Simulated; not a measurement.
# Effect of Zr → Ho on Zr

Take Zr in the hcp (Mg type) structure (space group P6_3/mmc, No. 194; a = 3.2316 Å, c = 5.1736 Å) as the base.

Modification: Ho takes the place of Zr on all its sites, then cell and atoms are relaxed.

Computed with PBE/PAW, no spin-orbit coupling, earlier PAW set. Settings: 15×15×8 k-points, 0.05 eV Fermi–Dirac smearing, for the changed cell.

```json
{
  "density": "7.90 g/cm³ (base 6.47 g/cm³)",
  "lattice_parameter_a": "3.676 Å (base 3.232 Å)",
  "c/a ratio": "1.611 (base 1.601)",
  "space_group": "P6_3/mmc (No. 194) (base P6_3/mmc (No. 194))",
  "shortest_interatomic_distance": "3.643 Å (base 3.189 Å)",
  "magnetic_state": "ferromagnetic (base not spin-polarised)"
}
```

Final structure:

```
CELL_PARAMETERS angstrom
      3.67602     0.00000     0.00000
     -1.83801     3.18353     0.00000
      0.00000     0.00000     5.92201
ATOMIC_POSITIONS crystal
  Ho 0.33333 0.66667 0.75000
  Ho 0.66667 0.33333 0.25000
```

Cost of the whole job for the changed cell (relaxation, final SCF and bands): about 13 core-minutes (a rough figure).

Other magnetic orders, which the real material may have, were not ruled out. PBE without U describes the open 4f shell of Ho poorly: the spin moment of 3.5 µB per atom is below that of a trivalent Ho 4f shell alone, which points to an overfilled 4f shell. The cell comes out clearly too large and the density too low compared with real holmium, so the growth of the cell from Zr is overstated and the rise in density understated. The rise in c/a is also an error of this level: real holmium has a lower c/a than zirconium. Stability against distortions was not tested. Spin-polarised in the final run: Ho; the other runs are not.
